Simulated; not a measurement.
We look at the formation energy of CdS (wurtzite, P6₃mc) from the elements. Reaction: S (Fddd) + Cd (hcp) → CdS (wurtzite). Negative: the products are lower in energy. The value is per atom of the solid.

CdS (wurtzite, P6₃mc), 4 atoms in the cell, strained: lattice held at the given values, k-point mesh 8×8×5 on the run's own vectors.
```
CdS
1.0
    4.16884     0.00000     0.00000
   -2.08442     3.61032     0.00000
    0.00000     0.00000     6.77962
Cd S
2 2
Direct
  0.66667   0.33333   0.50022
  0.33333   0.66667   0.00022
  0.66667   0.33333   0.87678
  0.33333   0.66667   0.37678
```

S (Fddd), 32 atoms in the cell, k-point mesh 4×4×4 on the run's own vectors. Conventional cell: a = 10.3211 Å, b = 12.6924 Å, c = 24.3750 Å, α = β = γ = 90.00°.

Cd (hcp, P6₃/mmc), 2 atoms in the cell, k-point mesh 24×24×10 on the run's own vectors. Conventional cell: a = b = 2.984 Å, c = 5.537 Å, α = β = 90.00°, γ = 120.00°.

Plane-wave PAW calculations with the program, its default PAW set, cutoff 420 eV, 500 eV for r2SCAN. The structures are at rest with PBE+D3(BJ), within the held lattices; other levels are single points on them. HSE06 runs on coarser k-point meshes, mended by the PBE difference between the two meshes. Some cells are metallic or hold partly filled levels, where a hybrid on a coarse mesh is less sure. Neutral cells; Fermi-Dirac smearing of at most 0.10 eV in the solids, energies taken to zero width. The lattices are those relaxed with PBE+D3(BJ) or held as stated, so at other levels the solids can be strained, which adds to the spread. Larger cells are relaxed from a start prepared with the learned potential CHGNet, on a coarser mesh till forces fall under 0.03 eV/Å, which some starts already meet. A dispersion term (D3(BJ), or D4 for r2SCAN) was computed beside these levels and is taken off wherever the name lacks it. The PAW files were made for PBE and serve at the other functionals too. Space groups of crystals are read within 0.01 Å. Static lattices, no vibrational contributions. No structure search was made; lower ones may exist.

Task: What is the computed value (r2SCAN+D4)?

Result: -0.81 eV/atom, for S (Fddd) + Cd (hcp) → CdS (wurtzite).

Task: What do the other levels give, and how wide is the spread?

Result: 
```tsv
Functional	value (eV/atom)	less r2SCAN+D4
PBE+D3(BJ)	-0.64	0.17
r2SCAN	-0.82	-0.01
HSE06	-0.80	0.01
```

The levels shown span 0.18 eV/atom, from r2SCAN (-0.82) to PBE+D3(BJ) (-0.64).
